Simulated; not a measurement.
## A series of runs on ZrO2 (P2_1/c, 12 atoms in the cell)

```
ZrO2
1.0
    5.13801     0.00000     0.00000
    0.00000     5.21190     0.00000
   -0.87116     0.00000     5.24127
Zr O
4 8
Direct
  0.72369   0.95785   0.79040
  0.27631   0.04215   0.20960
  0.27631   0.45785   0.70960
  0.72369   0.54215   0.29040
  0.06921   0.16629   0.84383
  0.93079   0.83371   0.15617
  0.93079   0.66629   0.65617
  0.06921   0.33371   0.34383
  0.55070   0.25742   0.02140
  0.44930   0.74258   0.97860
  0.44930   0.75742   0.47860
  0.55070   0.24258   0.52140
```

Base run A: PBE, PAW files, self-consistent single point.

Its settings: kpoints.mp_grid.grid = 5 5 4; hamiltonian.xc = pbe; hamiltonian.pseudopotentials = {kind: paw} (the program's default PAW files); scf.occupations.method = fixed.

The starting cell comes from a database of computed structures (which also holds hypothetical and non-ambient phases and stackings), without a prior relaxation at this level. Its lattice was rescaled by a random factor within 2.5 % of one. In the base run, with a pressure of about 6 GPa the cell is away from its equilibrium volume at this level. The program's pressure includes its estimate of the finite-basis (Pulay) stress.

ΔF is the free energy per atom less that of run A. 

```json
[
 {"run": "A", "scf.mixing.algorithm, scf.mixing.beta": "default (the program chose MSR1), default", "ΔF (meV/atom)": "0.00", "pressure (GPa)": "5.61", "largest force (eV/Å)": "0.091", "gap on the mesh (eV)": "3.731", "iterations": "9"},
 {"run": "B", "scf.mixing.algorithm, scf.mixing.beta": "broyden, 0.02", "ΔF (meV/atom)": "0.00", "pressure (GPa)": "5.61", "largest force (eV/Å)": "0.091", "gap on the mesh (eV)": "3.731", "iterations": "17"},
 {"run": "C", "scf.mixing.algorithm, scf.mixing.beta": "broyden, 0.05", "ΔF (meV/atom)": "0.00", "pressure (GPa)": "5.61", "largest force (eV/Å)": "0.091", "gap on the mesh (eV)": "3.731", "iterations": "17"},
 {"run": "D", "scf.mixing.algorithm, scf.mixing.beta": "broyden, 0.1", "ΔF (meV/atom)": "0.00", "pressure (GPa)": "5.61", "largest force (eV/Å)": "0.091", "gap on the mesh (eV)": "3.731", "iterations": "14"},
 {"run": "E", "scf.mixing.algorithm, scf.mixing.beta": "broyden, 0.2", "ΔF (meV/atom)": "0.00", "pressure (GPa)": "5.61", "largest force (eV/Å)": "0.091", "gap on the mesh (eV)": "3.731", "iterations": "12"},
 {"run": "F", "scf.mixing.algorithm, scf.mixing.beta": "broyden, 0.3", "ΔF (meV/atom)": "0.00", "pressure (GPa)": "5.61", "largest force (eV/Å)": "0.091", "gap on the mesh (eV)": "3.731", "iterations": "12"},
 {"run": "G", "scf.mixing.algorithm, scf.mixing.beta": "broyden, 0.5", "ΔF (meV/atom)": "0.00", "pressure (GPa)": "5.61", "largest force (eV/Å)": "0.091", "gap on the mesh (eV)": "3.731", "iterations": "10"},
 {"run": "H", "scf.mixing.algorithm, scf.mixing.beta": "broyden, 0.7", "ΔF (meV/atom)": "0.00", "pressure (GPa)": "5.61", "largest force (eV/Å)": "0.091", "gap on the mesh (eV)": "3.731", "iterations": "9"},
 {"run": "I", "scf.mixing.algorithm, scf.mixing.beta": "broyden, 0.9", "ΔF (meV/atom)": "0.00", "pressure (GPa)": "5.61", "largest force (eV/Å)": "0.091", "gap on the mesh (eV)": "3.731", "iterations": "9"},
 {"run": "J", "scf.mixing.algorithm, scf.mixing.beta": "broyden, 1", "ΔF (meV/atom)": "0.00", "pressure (GPa)": "5.61", "largest force (eV/Å)": "0.091", "gap on the mesh (eV)": "3.731", "iterations": "9"}
]
```

Runs B, C, D, E, F, G, H, I, J reached the same state as A (within 1 meV/atom). The fewest iterations to that state were 9 (A, H, I, J); the most were 17.

Keys are those of the program.
